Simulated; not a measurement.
Electronic density of states of amorphous Ga24O37Mg, density 4.94 g/cm³, on a 2×2×2 Γ-centred mesh with a Gaussian width of 0.1 eV; energies count from the Fermi level, whose place inside the gap is arbitrary. Cell and mesh are small, so fine structure isn't converged. The small separate peak at 0.7 to 0.8 eV is the bottom of the conduction band, caught at the zone centre alone; the empty stretch just above it comes from the coarse mesh and is no real gap. Computed with PBE, scalar-relativistic without spin-orbit coupling (plane waves to 420 eV, PAW). Sampling: a 2×2×2 Γ-centred mesh; Fermi-Dirac width 0.02 eV; no spin polarisation. At PBE the levels at the filled edge of the gap are localised (band-tail or defect states), and the nearest spread-out levels lie 1.8 eV apart at the zone centre.

A CHGNet melt-quench gave the starting glass, which DFT then relaxed. O atoms were pushed apart under 1.9 Å during the dynamics, to hinder bonds among them. The hot cell started wider than the set density and was brought back towards it in steps. It is the lowest in DFT energy of 2 quenches. It is a model cell: composition and starting density were chosen by hand, and all elements were melted together. No dispersion term was used. Its density started from a set value of 4.94 and ended at 4.94 g/cm³. The simulated quench (nominally 220 K/ps over its main leg) is rapid and tends to freeze in more defects than a deposited or slowly cooled glass has. One small periodic cell is one sample of the glass; other quenches scatter about these values. The volume was held where the preparation left it, at a PBE pressure of -0.5 GPa (tension). Stress components on the final sampling reach 2.6 GPa.

| E - EF (eV) | states/(eV atom) |
|---|---|
| -12.00 | 0.00 |
| -11.90 | 0.00 |
| -11.80 | 0.00 |
| -11.70 | 0.00 |
| -11.60 | 0.00 |
| -11.50 | 0.00 |
| -11.40 | 0.00 |
| -11.30 | 0.00 |
| -11.20 | 0.00 |
| -11.10 | 0.00 |
| -11.00 | 0.00 |
| -10.90 | 0.00 |
| -10.80 | 0.00 |
| -10.70 | 0.00 |
| -10.60 | 0.00 |
| -10.50 | 0.00 |
| -10.40 | 0.00 |
| -10.30 | 0.00 |
| -10.20 | 0.00 |
| -10.10 | 0.00 |
| -10.00 | 0.00 |
| -9.90 | 0.00 |
| -9.80 | 0.00 |
| -9.70 | 0.00 |
| -9.60 | 0.00 |
| -9.50 | 0.00 |
| -9.40 | 0.00 |
| -9.30 | 0.00 |
| -9.20 | 0.00 |
| -9.10 | 0.00 |
| -9.00 | 0.00 |
| -8.90 | 0.00 |
| -8.80 | 0.00 |
| -8.70 | 0.00 |
| -8.60 | 0.00 |
| -8.50 | 0.00 |
| -8.40 | 0.00 |
| -8.30 | 0.00 |
| -8.20 | 0.00 |
| -8.10 | 0.00 |
| -8.00 | 0.00 |
| -7.90 | 0.02 |
| -7.80 | 0.13 |
| -7.70 | 0.19 |
| -7.60 | 0.21 |
| -7.50 | 0.23 |
| -7.40 | 0.32 |
| -7.30 | 0.38 |
| -7.20 | 0.36 |
| -7.10 | 0.37 |
| -7.00 | 0.40 |
| -6.90 | 0.38 |
| -6.80 | 0.35 |
| -6.70 | 0.36 |
| -6.60 | 0.32 |
| -6.50 | 0.32 |
| -6.40 | 0.30 |
| -6.30 | 0.24 |
| -6.20 | 0.20 |
| -6.10 | 0.22 |
| -6.00 | 0.27 |
| -5.90 | 0.28 |
| -5.80 | 0.30 |
| -5.70 | 0.31 |
| -5.60 | 0.29 |
| -5.50 | 0.25 |
| -5.40 | 0.31 |
| -5.30 | 0.42 |
| -5.20 | 0.44 |
| -5.10 | 0.45 |
| -5.00 | 0.47 |
| -4.90 | 0.47 |
| -4.80 | 0.50 |
| -4.70 | 0.48 |
| -4.60 | 0.49 |
| -4.50 | 0.56 |
| -4.40 | 0.58 |
| -4.30 | 0.53 |
| -4.20 | 0.52 |
| -4.10 | 0.50 |
| -4.00 | 0.51 |
| -3.90 | 0.63 |
| -3.80 | 0.63 |
| -3.70 | 0.58 |
| -3.60 | 0.56 |
| -3.50 | 0.64 |
| -3.40 | 0.68 |
| -3.30 | 0.59 |
| -3.20 | 0.60 |
| -3.10 | 0.68 |
| -3.00 | 0.72 |
| -2.90 | 0.73 |
| -2.80 | 0.73 |
| -2.70 | 0.72 |
| -2.60 | 0.70 |
| -2.50 | 0.73 |
| -2.40 | 0.73 |
| -2.30 | 0.68 |
| -2.20 | 0.67 |
| -2.10 | 0.70 |
| -2.00 | 0.75 |
| -1.90 | 0.80 |
| -1.80 | 0.91 |
| -1.70 | 0.94 |
| -1.60 | 0.85 |
| -1.50 | 0.84 |
| -1.40 | 0.87 |
| -1.30 | 0.81 |
| -1.20 | 0.68 |
| -1.10 | 0.57 |
| -1.00 | 0.41 |
| -0.90 | 0.17 |
| -0.80 | 0.17 |
| -0.70 | 0.08 |
| -0.60 | 0.01 |
| -0.50 | 0.00 |
| -0.40 | 0.00 |
| -0.30 | 0.00 |
| -0.20 | 0.00 |
| -0.10 | 0.00 |
| 0.00 | 0.00 |
| 0.10 | 0.00 |
| 0.20 | 0.00 |
| 0.30 | 0.00 |
| 0.40 | 0.00 |
| 0.50 | 0.00 |
| 0.60 | 0.00 |
| 0.70 | 0.02 |
| 0.80 | 0.02 |
| 0.90 | 0.00 |
| 1.00 | 0.00 |
| 1.10 | 0.00 |
| 1.20 | 0.00 |
| 1.30 | 0.00 |
| 1.40 | 0.00 |
| 1.50 | 0.00 |
| 1.60 | 0.00 |
| 1.70 | 0.02 |
| 1.80 | 0.05 |
| 1.90 | 0.05 |
| 2.00 | 0.05 |
| 2.10 | 0.04 |
| 2.20 | 0.04 |
| 2.30 | 0.04 |
| 2.40 | 0.05 |
| 2.50 | 0.05 |
| 2.60 | 0.06 |
| 2.70 | 0.10 |
| 2.80 | 0.10 |
| 2.90 | 0.08 |
| 3.00 | 0.06 |
| 3.10 | 0.05 |
| 3.20 | 0.04 |
| 3.30 | 0.07 |
| 3.40 | 0.12 |
| 3.50 | 0.12 |
| 3.60 | 0.13 |
| 3.70 | 0.17 |
| 3.80 | 0.15 |
| 3.90 | 0.17 |
| 4.00 | 0.22 |
| 4.10 | 0.27 |
| 4.20 | 0.21 |
| 4.30 | 0.22 |
| 4.40 | 0.21 |
| 4.50 | 0.24 |
| 4.60 | 0.28 |
| 4.70 | 0.25 |
| 4.80 | 0.25 |
| 4.90 | 0.26 |
| 5.00 | 0.25 |
| 5.10 | 0.29 |
| 5.20 | 0.34 |
| 5.30 | 0.31 |
| 5.40 | 0.36 |
| 5.50 | 0.39 |
| 5.60 | 0.36 |
| 5.70 | 0.36 |
| 5.80 | 0.35 |
| 5.90 | 0.30 |
| 6.00 | 0.24 |
| 6.10 | 0.21 |
| 6.20 | 0.25 |
| 6.30 | 0.26 |
| 6.40 | 0.26 |
| 6.50 | 0.31 |
| 6.60 | 0.33 |
| 6.70 | 0.31 |
| 6.80 | 0.33 |
| 6.90 | 0.36 |
| 7.00 | 0.32 |
| 7.10 | 0.29 |
| 7.20 | 0.34 |
| 7.30 | 0.40 |
| 7.40 | 0.33 |
| 7.50 | 0.33 |
| 7.60 | 0.31 |
| 7.70 | 0.31 |
| 7.80 | 0.36 |

The level gap on this mesh is 1.54 eV; the broadening fills part of it in the curve.
